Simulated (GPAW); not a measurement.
## A short convergence ladder for TmZn (P4mm, 2 atoms in the cell)

```yaml
crystal:
  lattice:
    - [3.48325, 0.00000, 0.00000]
    - [0.00000, 3.48325, 0.00000]
    - [0.00000, 0.00000, 3.48325]
  atoms:
    - { symbol: Tm, position: [0.00000, 0.00000, 0.01435], spin: 2.0 }
    - { symbol: Zn, position: [0.50000, 0.50000, 0.50000] }
```
(The spins are starting values, not results.)

Base method: LDA (Perdew-Wang 92), GPAW PAW datasets LDA (gpaw-data 1.0.1) (plane waves; GPAW 25.7.0).

Base settings: spinpol = true; mode = pw; ecut = 850 eV; xc = LDA; kpts = 5 5 5; mesh shift (steps) = 0 0 0; occupations.name = fermi-dirac; occupations.width = 0.1 eV; nbands = -8; convergence.density = 1e-05 e/electron.

The count of work is k-points × plane waves × bands × iterations; it is no time. 

**The k-point mesh**

Only quantities that move along the ladder and can be compared are tabulated.

```csv
kpts,free energy less the last step's (meV/atom),pressure (GPa),largest difference of a force vector from the last step's (eV/Å),count of work / last
2 2 2,-87.79,-1.84,0.094,0.36
3 3 3,84.39,-2.64,0.002,0.36
4 4 4,59.16,-1.60,0.007,1.2
5 5 5,0.00,-1.08,0.000,1.0
```

Coarsest kpts that holds the free energy within 5 meV/atom: not settled: the last two steps still differ by 59 meV/atom, over half the tolerance, so the ladder does not show it.

Coarsest kpts that holds the pressure within 1 GPa: not settled: the last two steps still differ by 0.51 GPa, over half the tolerance, so the ladder does not show it.

Coarsest kpts that holds the forces within 0.02 eV/Å of the last step, with all finer ones: 3 3 3, at 0.36 of the last step's count of work; the step before is off by 0.094 eV/Å.

On the base run: the starting cell comes from a database of computed structures (which also holds hypothetical and non-ambient phases and stackings), without a prior relaxation at this level. Its lattice was rescaled by up to half a per cent. One atom was moved a little off its site on purpose. The starting moments vanished: the run ended non-magnetic, which need not be the lowest state. The f electrons are in the valence without U or exact exchange, which can misplace them near the Fermi level. Spin-orbit terms, which matter for f shells, are left out. Without a gap this mesh is coarse (it stands for a supercell whose shortest vector is 17 Å).

Left out of this page: 1 run of the series failed or unconverged.
